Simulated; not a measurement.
For SiRh (P2₁3, No. 198, 8 atoms in the cell; start mp-1483), PBEsol (PAW) gives:

| Property | Value |
|---|---|
| lattice constant a | 4.673 Å |
| cohesive energy | 6.69 eV/atom |

**Question.** What does PBE-D3(BJ) (plane waves, PAW) give for the same quantities?

**Answer.** 
- lattice constant a: 4.668 Å (drops by 0.1 %)
- cohesive energy: 6.51 eV/atom (shrinks by 0.18 eV/atom)

Changes are worked out from the printed values.

Unless a cell is named, each level is at its own relaxed cell (PBEsol 12.75, PBE-D3(BJ) 12.72 Å³/atom).

Caveats: the relaxation could not lower the start's symmetry, so the cell can be a saddle point above a distorted one (PBEsol, PBE-D3(BJ)). The program's density-functional and Hartree–Fock values are scalar-relativistic unless marked +SOC, with PAW data made under PBE.

A start named mp-… is a Materials Project structure, which need not be a measured phase.
